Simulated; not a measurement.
A structure of fcc Pt (0 0 1) on zinc-blende ZnS (0 0 1) (film strained to the substrate, started from cuts of the bulks and a machine-learned relaxation; slabs S6Zn5 and Pt12, which can lie off the formulas) off equilibrium:

```
CELL_PARAMETERS angstrom
      3.84919     0.00000    -0.00223
      0.00000     3.84919     0.02268
      0.30453     1.45107    27.90419
ATOMIC_POSITIONS crystal
  S  0.00461 0.49292 0.13518
  S  0.51451 0.04972 0.03952
  S  0.98642 0.39955 0.32951
  S  0.49530 0.94126 0.23211
  S  0.97992 0.34796 0.52294
  S  0.48189 0.86258 0.42682
  Zn 0.00011 0.96969 0.18309
  Zn 0.50754 0.52779 0.08541
  Zn 0.98391 0.87999 0.37864
  Zn 0.48953 0.41840 0.28074
  Zn 0.48174 0.34164 0.47696
  Pt 0.26238 0.02083 0.66717
  Pt 0.76164 0.52027 0.66699
  Pt 0.76078 0.03883 0.59150
  Pt 0.26867 0.55559 0.59019
  Pt 0.25088 0.95541 0.81975
  Pt 0.75071 0.45530 0.81939
  Pt 0.75693 0.99034 0.74306
  Pt 0.25665 0.49014 0.74337
  Pt 0.23006 0.87401 0.97122
  Pt 0.74598 0.38088 0.97220
  Pt 0.74518 0.91505 0.89562
  Pt 0.24574 0.41624 0.89545
```

Calculation: PBE (plane waves to 420 eV, PAW). Spin–orbit coupling is left out; the runs are not spin-polarised. Its k-point mesh 8×8×1, Fermi–Dirac width 0.05 eV.

Q: What forces act on the atoms (eV/Å, in the order given), and what is the pressure?

A: 
```
atom      Fx      Fy      Fz
----  ------  ------  ------
S1    -0.046   0.026  -0.175
S2    -0.124   0.200  -0.590
S3     0.012   0.040   0.038
S4     0.017   0.022  -0.035
S5     0.231  -0.101   0.570
S6     0.016   0.020   0.177
Zn7   -0.018   0.025   0.152
Zn8    0.016  -0.040   0.340
Zn9    0.018  -0.010  -0.124
Zn10   0.009   0.034   0.022
Zn11  -0.074  -0.038  -0.365
Pt12   0.061  -0.078   0.208
Pt13  -0.164   0.098   0.042
Pt14  -0.147  -0.056  -0.013
Pt15   0.061   0.140   0.175
Pt16  -0.041  -0.016  -0.097
Pt17   0.065  -0.050   0.015
Pt18  -0.052   0.005   0.028
Pt19   0.027  -0.019   0.002
Pt20  -0.019  -0.222   0.018
Pt21   0.111   0.078  -0.164
Pt22   0.092  -0.148  -0.015
Pt23  -0.050   0.089  -0.208
```

Pressure: 0.42 GPa.
